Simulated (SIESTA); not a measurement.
**A short convergence ladder for CuAu (P4/mmm, 2 atoms in the cell)**

```
CELL_PARAMETERS angstrom
      2.81400     0.00000     0.00000
      0.00000     2.81400     0.00000
      0.00000     0.00000     3.68835
ATOMIC_POSITIONS crystal
  Cu 0.00000 0.00000 0.00000
  Au 0.50000 0.50000 0.50000
```

Base method: SIESTA with GGA PBEsol, numerical atomic orbitals DZP, PseudoDojo PBEsol standard norm-conserving potentials (rewritten from UPF to PSML).

Base settings: XC.functional = GGA; XC.authors = PBEsol; potentials = PseudoDojo PBEsol standard; PAO.BasisSize = DZP; PAO.EnergyShift = 0.005 Ry; MeshCutoff = 400 Ry; kgrid.MonkhorstPack = 5 5 4; OccupationFunction = FD; ElectronicTemperature = 1160.45 K; MaxSCFIterations = 150.

**The force threshold of a relaxation**

On CuAu (P4mm, 2 atoms in the cell): one atom moved by 0.15 angstrom.

In this ladder: MD.TypeOfRun = Broyden; MD.Steps = 40.

The mesh stays at the base's, so the ladder's end is converged at best in this setting alone.

Only quantities that move along the ladder and can be compared are tabulated.

```tsv
MD.MaxForceTol	largest force left (eV/Å)	relaxation steps
0.2 eV/Ang	0.0393	3
0.1 eV/Ang	0.0393	3
0.05 eV/Ang	0.0393	3
0.03 eV/Ang	0.0101	4
0.02 eV/Ang	0.0101	4
0.01 eV/Ang	0.0080	5
0.005 eV/Ang	0.0002	10
0.002 eV/Ang	0.0002	10
0.001 eV/Ang	0.0002	10
```

Coarsest MD.MaxForceTol that holds the largest force left within 0.005 eV/Å of the last step, with all finer ones: 0.005 eV/Ang; the step before is off by 0.0078 eV/Å.

On the base run: the starting cell has typed, rounded lattice constants, without a prior relaxation at this level. Its lattice was rescaled by up to half a per cent. Spin polarisation is off. Values carry the incompleteness of an atom-centred basis. In the base run, with a pressure of about -6 GPa the cell is away from its equilibrium volume at this level. Without a gap this mesh is coarse (it stands for a supercell whose shortest vector is 14 Å).
